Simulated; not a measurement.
System: L1₂ (Cu3Au-type) Pd3Fe. Method: RPBE (plane waves, PAW).

Settings: plane-wave cutoff 520 eV, 14×14×14 k mesh, Fermi–Dirac smearing 0.05 eV, spin-polarised with parallel moments, scalar-relativistic PAW data made under PBE.

Cell (measured lattice):

```yaml
crystal:
  lattice:
    - [3.84900, 0.00000, 0.00000]
    - [0.00000, 3.84900, 0.00000]
    - [0.00000, 0.00000, 3.84900]
  atoms:
    - { symbol: Fe, position: [0.00000, 0.00000, 0.00000], spin: 3.0 }
    - { symbol: Pd, position: [0.00000, 0.50000, 0.50000] }
    - { symbol: Pd, position: [0.50000, 0.00000, 0.50000] }
    - { symbol: Pd, position: [0.50000, 0.50000, 0.00000] }
```

Task: What does this level give for the magnetic moment (largest site, within a sphere)?

Result: 
* **magnetic moment (largest site, within a sphere)**: 3.33 μB

The run finds no gap.

Note: cell and atoms aren't relaxed at this level (pressure 10.5 GPa).

Spins in the cell block are starting values.

Moments are spin moments.

The computed numbers hold no vibrational or temperature effects.

The result took roughly 70 core-seconds.
